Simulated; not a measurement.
SnTe: response to strain

Consider SnTe in the rock salt structure (space group Fm-3m, No. 225; a = 6.409 Å). Axes: x, y, z lie along the cube axes.

Strains are applied to the cell and any free atomic positions relax; under biaxial strain the out-of-plane vector relaxes too.

Method: plane-wave PAW DFT at the PBE level (unnamed code 420 eV), without spin-orbit coupling, earlier PAW set.

Notes on the quantities. energy relative to the base: free energy F; pressure: mean of the normal stresses, compression positive.

| variant | space group | band gap | volume per atom | energy relative to the base | pressure |
|---|---|---|---|---|---|
| base | Fm-3m (No. 225) | 0.05 eV | 32.91 Å³ | 0 meV/atom | 0.01 GPa |
| biaxial strain +3.11 %, plane normal [001], relaxed out of plane | I4/mmm (No. 139) | 0.16 eV | 34.92 Å³ | +21 meV/atom | -1.98 GPa |
| biaxial strain −4.05 %, plane normal [110], relaxed out of plane | Immm (No. 71) | zero | [?] | [?] | [?] |
| biaxial strain +0.19 %, plane normal [110], relaxed out of plane | Immm (No. 71) | zero | 33.00 Å³ | +0.1 meV/atom | -0.1 GPa |
| tensor shear ε_xz = +0.39 % | Immm (No. 71) | zero | 32.91 Å³ | +0.1 meV/atom | 0.0 GPa |

### Question
What belongs in the blanks?

### Answer

- biaxial strain −4.05 %, plane normal [110], relaxed out of plane, volume per atom: 31.11 Å³
- biaxial strain −4.05 %, plane normal [110], relaxed out of plane, energy relative to the base: +32 meV/atom
- biaxial strain −4.05 %, plane normal [110], relaxed out of plane, pressure: 2.7 GPa

A biaxial case was relaxed in a doubled cell and then solved in the primitive one. Spin-orbit coupling, missing from the scalar runs, can matter with Te. No phonon test of stability was made. The final runs are not spin-polarised. Gaps under 0.05 eV, about the width of the smearing, are given as zero, so the step from 0.05 eV to zero under the smallest strains doesn't show that they close the gap. The Γ-centred 13 × 13 × 13 k-mesh also misses the L point, near which SnTe has its band edges, so the gaps are rough and can be too large. A zero or small gap of SnTe can be the functional's error rather than a property of the material.
